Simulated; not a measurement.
Checking a run of the unnamed code on FeAs (C2/c, 4 atoms in the cell). The aim is a self-consistent single point with DFT, PBE, plane waves, default PAW files.

Cell that was meant: a = 3.9482 Å, b = 3.9482 Å, c = 6.9812 Å, α = 97.69°, β = 97.69°, γ = 72.32°.

Part of the input:

Unnamed-code input:
```yaml
    - { symbol: Fe, position: [0.500000, 0.000000, 0.500000], spin: 4.0 }
    - { symbol: As, position: [0.581600, 0.418400, 0.250000] }
    - { symbol: As, position: [0.418400, 0.581600, 0.750000] }
basis:
  ecutwfc: 145.0
kpoints:
  mp_grid:
    grid: [5, 5, 3]
```

Output, abridged:

```
   [... lines left out ...]
Symmetry: 4 space group operations
Space group: C2/c (ITA 15), of the structure as read, at distance tolerance 4.7e-5 Å
Magnetic group: BNS 15.85 (UNI 92), of the structure as read, at distance tolerance 4.7e-5 Å
k-points: 24 of 75
Initial density: superposition of atomic densities (chi_scale 0.1, normalization cell)
Starting moments: Σ|m| = 8 μB on 2 of 4 sites
Initial wavefunctions: pseudopotential atomic-orbital guess
Eigensolver: davidson
Functional: x = pbe(κ = 0.804, μ = 0.2195149727645171), c = pbe(β = 0.06672455060314922)
SCF iter   1: F=—  HF=-18512.208719 eV  |F-HF|=—  |Δ(HF+E_count)|=         —  Δρ=3.40e-1 (↑3.40e-1 ↓1.76e-1)  dr2=1.69e2  dr2_m=6.82e0  M=7.901 μB ∫|m|=8.029 μB  β_m=0.30  ethr=3.10e-3  ⟨swp⟩=5.9  Hψ=6631  notcnv=0
Mixer restart at iter 1: flushing history
all-band conjugate gradients solve this SCF's bands
preconditioner: auto → Kerker (q_TF=auto, 2.510 Å⁻¹)
   [... lines left out ...]
SCF iter  16: F=—  HF=-18419.406332 eV  |F-HF|=—  |Δ(HF+E_count)|=   1.54e-8  Δρ=1.64e-6 (↑1.58e-6 ↓1.64e-6)  dr2=4.20e-9  dr2_m=1.33e-9  M=3.352 μB ∫|m|=3.727 μB  β_m=1.00  ethr=1.22e-10  ⟨swp⟩=2.0  Hψ=2643  notcnv=0  defer=84
SCF iter  17: F=-18419.406332 eV  HF=-18419.406332 eV  |F-HF|=1.47e-9  |Δ(HF+E_count)|=   2.40e-9  Δρ=7.19e-7 (↑5.53e-7 ↓7.19e-7)  dr2=1.91e-9  dr2_m=1.87e-11  M=3.352 μB ∫|m|=3.727 μB  ethr=6.77e-12  ⟨swp⟩=6.2  Hψ=6203  notcnv=0
SCF 1 converged in 17 iterations: F = -18419.406332 eV  dr2 = 1.91e-9
Crystal: 4 atoms, lattice volume = 102.250 Å³
Symmetry: 2 space group operations
k-points: 38 of 75
Initial density: read from a saved state, or passed on in memory by an earlier SCF of this step, an earlier step, the calling program or the single point that …
Starting moments: Σ|m| = 8 μB on 2 of 4 sites; this step starts from the density that it was given
Initial wavefunctions: those read from a saved state, or passed on in memory by an earlier step or the calling program
iter 1 solved again at ethr=3.08e-12 eV; its pass at ethr=1.61e-6 eV (dr2=1.91e-9 eV) is discarded
   [... lines left out ...]
preconditioner: auto → Kerker (q_TF=auto, 2.510 Å⁻¹)
spin=Collinear: Kerker preconditioning applied to the charge; magnetization (m = ρ↑ − ρ↓) channel mixes plain (no charge-response kernel on spin).
Crystal: 4 atoms, lattice volume = 102.250 Å³
preconditioner: auto → Kerker (q_TF=auto, 2.510 Å⁻¹)
spin=Collinear: Kerker preconditioning applied to the charge; magnetization (m = ρ↑ − ρ↓) channel mixes plain (no charge-response kernel on spin).
WARN: the starting moments were not kept: 1 of 2 ended reversed and 1 kept their direction, counting a site from 0.1 of the cell's largest site moment …
WARN: the input gives the sites of d and f metals, alone or with those of other elements on which it types a tenth of its largest moment or more, starting …
Absolute magnetization: 5.0164 μB (∫|ρ↑−ρ↓|, with the PAW one-centre terms)
Free energy (F): -18419.660831 eV
Fermi energy:    6.453703 eV
   [... lines left out ...]
  atom   4  As    -0.00000162     0.86761002     0.00001044
--- Stress (GPa, compression-positive) ---
        9.080776       0.000014       0.009477
        0.000014      -3.092981      -0.000005
        0.009477      -0.000005     -17.803594
  P = ⅓ Tr σ = -3.9386 GPa (-39.386 kbar)
  The stress holds the Pulay correction. Without it, at fixed plane waves, as pw.x and ABINIT print it: P = -1293.2811 GPa
```

### Question
Can these results be used? Check the input.

### Answer
The run is not sound. The fault is a basis or grid far too coarse for these potentials. Far below the cutoff that the potentials were made for, the basis cannot represent the orbitals near the nuclei, and energies, forces and above all the stress go wrong. To fix it, restore the cutoff that the potentials need and check convergence. The run converged, with 26 iterations in all over 3 SCF loops without an error; against the sound input the free energy goes up by 62.6 eV/atom, the pressure goes from -11.58 to -3.94 GPa, the largest force goes from 0.269 to 0.868 eV/Å and the size of the net moment goes from 1.58 to 0.00 μB/atom. The iron atoms did not lose their moments: this run ended antiferromagnetic (about ±2.34 μB on Fe), the sound one ferromagnetic (about 3.11 μB on each Fe), so the differences in force and pressure mix the change of magnetic order with the poor basis. At a fixed set of plane waves, without the program's Pulay estimate, the pressure is -1293.28 GPa against -11.61 GPa.

An input that runs soundly differs in these lines (not the only fix; some lines may just follow from the change or write a value another way):
```diff
-basis:
-  ecutwfc: 145.0
```

With that input, the run converged in 24 iterations: free energy E − TS (on the zero of these files) -18669.9927 eV; Fermi level (on the code's own zero) 7.11 eV; pressure -11.58 GPa; largest force (vector length) 0.269 eV/Å; size of the cell's spin moment 6.31 μB (DFT, PBE, plane waves, default PAW files).

On the sound input: the starting cell was generated: these elements placed on a structure prototype, without a prior relaxation; it need not be a known phase or ordering of this composition. The magnetic order is the one reached from the typed start; others were not searched systematically. The program warned that, by what it read of turns of the moments, another magnetic order lies lower. With a pressure of about -12 GPa the cell is away from its equilibrium volume at this level. The unnamed code's pressure includes its estimate of the finite-basis (Pulay) stress.
